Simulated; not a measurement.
The starting structures come from a database of crystals and need not be the phases stable at ambient conditions.

 Where the default PAW files enter, the runs use the earlier of the program's two default sets.

By LDA and PBEsol, the system below comes out a metal.

Input:

```
W3Si2
1.0
    3.34350     0.00000     0.00000
    0.00000     6.61585     0.00000
    0.00000     0.00000     6.61585
Si W
4 6
Direct
  0.00000   0.63400   0.13400
  0.00000   0.36600   0.86600
  0.00000   0.13400   0.36600
  0.00000   0.86600   0.63400
  0.00000   0.50000   0.50000
  0.00000   0.00000   0.00000
  0.50000   0.15984   0.65984
  0.50000   0.84016   0.34016
  0.50000   0.65984   0.84016
  0.50000   0.34016   0.15984
```

Space group of this cell: P4/mbm. The cell is taken as given; by PBEsol its mean pressure is -7.6 GPa.

The current runs along the normal of the first two printed vectors, the (100) plane. All runs by the program, plane waves and PAW, without spin-orbit coupling; the base is PBEsol.

```csv
run,mean pressure (GPa),"G/A, both spins (10¹⁵ S/m²)"
base,-7.6,0.63
all lengths scaled by 0.98,8.9,0.66
all lengths scaled by 1.02,-20.0,___
lda in place of pbesol,-12.1,0.64
"lengths across the current scaled by 0.98, ions clamped",2.8,0.64
"lengths across the current scaled by 1.02, ions clamped",-16.1,0.62
"lengths along the current scaled by 0.97, ions clamped",0.6,0.66
"lengths along the current scaled by 1.03, ions clamped",-14.2,___
```

Task: Fill in the missing entries.

Result: 
- all lengths scaled by 1.02, G/A, both spins (10¹⁵ S/m²): 0.61
- lengths along the current scaled by 1.03, ions clamped, G/A, both spins (10¹⁵ S/m²): 0.61
